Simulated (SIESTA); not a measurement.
A short convergence ladder for CoSi2 (Fm-3m, 3 atoms in the cell)

```yaml
crystal:
  lattice:
    - [0.00000, 2.67196, 2.67196]
    - [2.67196, 0.00000, 2.67196]
    - [2.67196, 2.67196, 0.00000]
  atoms:
    - { symbol: Co, position: [0.00000, 0.00000, 0.00000] }
    - { symbol: Si, position: [0.25000, 0.25000, 0.25000] }
    - { symbol: Si, position: [0.75000, 0.75000, 0.75000] }
```

Base method: GGA PBEsol, numerical atomic orbitals DZP, PseudoDojo PBEsol standard norm-conserving potentials (rewritten from UPF to PSML) run with SIESTA.

Base settings: XC.functional = GGA; XC.authors = PBEsol; potentials = PseudoDojo PBEsol standard; PAO.BasisSize = DZP; PAO.EnergyShift = 0.01 Ry; MeshCutoff = 350 Ry; kgrid.MonkhorstPack = 5 5 5; OccupationFunction = FD; ElectronicTemperature = 100 meV; MaxSCFIterations = 150.

Core times come from one kind of shared machine, to one figure; runs under 30 s give none.

**The force threshold of a relaxation**

On CoSi₂ (I4mm, 3 atoms in the cell): one atom moved by 0.15 angstrom.

In this ladder: MD.TypeOfRun = CG; MD.Steps = 40.

The mesh stays at the base's, so the ladder's end is converged at best in this setting alone. SIESTA's real-space grid makes the energy depend slightly on where the atoms sit relative to it (the egg-box effect). The small energy differences and the many late steps below probably reflect the whole crystal drifting over that grid, not bonds still relaxing.

Only quantities that move along the ladder and can be compared are tabulated.

| MD.MaxForceTol | free energy less the last step's (meV/atom) | largest force left (eV/Å) | relaxation steps | core time / last (rough) |
|---|---|---|---|---|
| 0.2 eV/Ang | 0.22 | 0.0174 | 4 | 0.2 |
| 0.1 eV/Ang | 0.22 | 0.0174 | 4 | 0.3 |
| 0.05 eV/Ang | 0.22 | 0.0174 | 4 | 0.2 |
| 0.03 eV/Ang | 0.22 | 0.0174 | 4 | 0.3 |
| 0.02 eV/Ang | 0.22 | 0.0174 | 4 | 0.3 |
| 0.01 eV/Ang | 0.00 | 0.0057 | 20 | 0.8 |
| 0.005 eV/Ang | 0.00 | 0.0040 | 22 | 1 |
| 0.002 eV/Ang | 0.00 | 0.0015 | 23 | 0.9 |
| 0.001 eV/Ang | 0.00 | 0.0013 | 29 | 1 |

Coarsest MD.MaxForceTol that holds the free energy within 0.05 meV/atom of the last step, with all finer ones: 0.01 eV/Ang; the step before is off by 0.22 meV/atom.

Coarsest MD.MaxForceTol that holds the largest force left within 0.01 eV/Å of the last step, with all finer ones: 0.01 eV/Ang; the step before is off by 0.016 eV/Å.

Two neighbours can agree and both be off: 0.2 eV/Ang and 0.1 eV/Ang differ by 0.00 meV/atom in the free energy, yet lie about 0.22 meV/atom from the last step.

On the base run: the starting cell has typed, rounded lattice constants, without a prior relaxation at this level. Its lattice was rescaled by up to half a per cent. Spin polarisation is off. Values carry the incompleteness of an atom-centred basis. In the base run, with a pressure of about -4 GPa the cell is away from its equilibrium volume at this level. Without a gap this mesh is coarse (it stands for a supercell whose shortest vector is 19 Å).
